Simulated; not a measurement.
Consider a (001) superlattice of 1 unit cells of PbZrO3 and 7 of BaHfO3 (both in the cubic perovskite type), in-plane lattice that of PbZrO3; the cell holds Pb1O24Zr1Ba7Hf7 (PbZrO3 held in this type, which need not be the stable form; untilted, as the cell's symmetry holds it, where a distortion can lie lower; ending in P4mm with a mean c/a of 1.01, so no longer cubic).

Level of theory: PBE (plane waves to 420 eV, PAW). Scalar-relativistic, without spin–orbit coupling; with elements this heavy it can move edges by tenths of an eV. Its k-point mesh 6×6×1, Fermi–Dirac width 0.01 eV.

Q: Predict its period and gap.

A: 
| Quantity | Value |
|---|---|
| period | 33.70 Å |
| in-plane lattice vector | 4.186 Å |
| strain of bulk BaHfO3 held on this lattice, in plane and along the normal | -0.47 %, then +0.24 % |
| PBE gap of the superlattice over the mesh and listed points off it | 3.28 eV |
